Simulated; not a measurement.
# Band gap (eV)

Cell A: AlSb (zinc blende, F-43m), 2 atoms in the cell, k-point mesh 10×10×10 on the run's own vectors. Conventional cell: a = b = c = 6.226 Å, α = β = γ = 90.00°.

Cell B: AlAs (zinc blende, F-43m), 2 atoms in the cell, k-point mesh 10×10×10 on the run's own vectors. Conventional cell: a = b = c = 5.7280 Å, α = β = γ = 90.00°.

Computed with an electronic-structure code (plane waves, PAW), the program's default PAW set, cutoff 420 eV, 500 eV for r2SCAN. The structures are at rest with PBE; other levels are single points on them. HSE06 runs on coarser k-point meshes, which give the PBE gaps of the finer ones within 0.03 eV. Neutral cells; Fermi-Dirac smearing of at most 0.05 eV in the solids, energies taken to zero width. The lattices are those relaxed with PBE, so at other levels the solids can be strained, which adds to the spread. Spin-orbit coupling is left out. A dispersion term ran beside these levels; it doesn't touch the electrons. Gaps are highest filled to lowest empty Kohn-Sham level on the run's k-point mesh, states of defects and surfaces included; edges off the mesh make the true gap smaller, and under 0.08 eV counts as none.

```
system              PBE           r2SCAN  HSE06
------  ---------------  ---------------  -----
A       1.24 (indirect)  1.55 (indirect)   1.84
B       1.50 (indirect)  1.85 (indirect)    [?]
```

Problem. Fill in the missing entries.

Solution. 
- B, HSE06: 2.13

The program is a first-principles code.
